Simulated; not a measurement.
# Formation energies phosphides, arsenides and antimonides: r2SCAN from PBE

Each is the energy of the compound less that of its elements in their usual solids (graphite, black P, α-B, solid Br, I and Hg) or diatomic gases, per atom. Values in eV/atom. Rows that turn metallic or change their spin order or moment between the two levels are left out.

All numbers come from an electronic-structure code, plane waves with PAW, its PAW set soft_1, cutoff 420 eV, 500 eV for r2SCAN. The structures are at rest with PBE+D3(BJ); other levels are single points on them. Neutral cells; Fermi-Dirac smearing of at most 0.10 eV in the solids, energies taken to zero width. The lattices are those relaxed with PBE+D3(BJ), so at other levels the solids can be strained, which adds to the spread. A dispersion term (D3(BJ), or D4 for r2SCAN) was computed beside these levels and is taken off wherever the name lacks it. Nuclei at rest; no vibrational terms. Spin-orbit coupling is left out. † marks rows with a model cell or a structure that isn't matched here to a measured phase.

```tsv
system	spin state with PBE	PBE	r2SCAN
1. InP (zinc blende)	solids without spin	-0.26	-0.40
2. InSb (zinc blende)	solids without spin	-0.13	-0.25
3. GaSb (zinc blende)	solids without spin	-0.17	-0.24
4. NbAs (I4₁md) †	solids without spin	-0.69	-0.81
5. TaAs (I4₁md)	solids without spin	-0.55	-0.65
6. NbP (I4₁md) †	solids without spin	-1.05	-1.12
7. GaAs (zinc blende)	solids without spin	-0.36	[?]
8. GaP (zinc blende)	solids without spin	-0.45	-0.55
```

**Question.** Use a least-squares line through the complete rows, the r2SCAN value on the PBE value, to estimate the missing value.

**Answer.** With x = the PBE value and y = the r2SCAN value, the seven complete rows give Σx = -3.30, Σy = -4.02, Σx² = 2.1970, Σxy = 2.5172. The slope is b = (nΣxy − ΣxΣy)/(nΣx² − (Σx)²) = 0.970 and the intercept a = (Σy − bΣx)/n = -0.117 eV/atom. The fitted rows themselves scatter about the line by 0.02 eV/atom (root mean square; median size 0.02), most for row 3 (0.04). For row 7, x = -0.36 gives y = -0.117 + (0.970) × (-0.36) = -0.47 eV/atom. The run itself gives -0.47 eV/atom, so the line misses by 0.00 eV/atom.
